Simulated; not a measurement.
Functionals side by side, with their cost (level): CaCl2 (Pnnm, 6 atoms in the cell)

```
CELL_PARAMETERS angstrom
      6.20344     0.00000     0.00000
      0.00000     6.35511     0.00000
      0.00000     0.00000     4.10733
ATOMIC_POSITIONS crystal
  Ca 0.50000 0.50000 0.50000
  Ca 0.00000 0.00000 0.00000
  Cl 0.78189 0.17534 0.50000
  Cl 0.21811 0.82466 0.50000
  Cl 0.28189 0.32466 0.00000
  Cl 0.71811 0.67534 0.00000
```

Program: an electronic-structure code, default PAW files made with PBE; each row names its functional.

Base settings: basis.ecutwfc = 420 eV; kpoints.mp_grid.grid = 4 3 5; hamiltonian.xc = hse06; hamiltonian.pseudopotentials = {kind: paw} (the program's default PAW files); scf.occupations.method = fixed.

Differences are taken from HSE06, a reference of convenience: it is no measurement, and no ranking of the functionals follows.

Core times come from one kind of shared machine and are given to one figure; runs under 30 s give none.

The starting cell comes from a database of computed structures (which also holds hypothetical and non-ambient phases and stackings), without a prior relaxation at this level. Its lattice was rescaled by a random factor within 2.5 % of one. The program's pressure includes its estimate of the finite-basis (Pulay) stress.

```tsv
level	gap on the mesh less reference (eV)	pressure less reference (GPa)	largest difference in the force on any atom (eV/Å)	core time / reference (rough)
PBEsol	-1.690	-1.59	0.039	–
PBE0	0.765	-0.06	0.001	1
HSE06	0.000	0.00	0.000	1
```

Keys are those of the program.
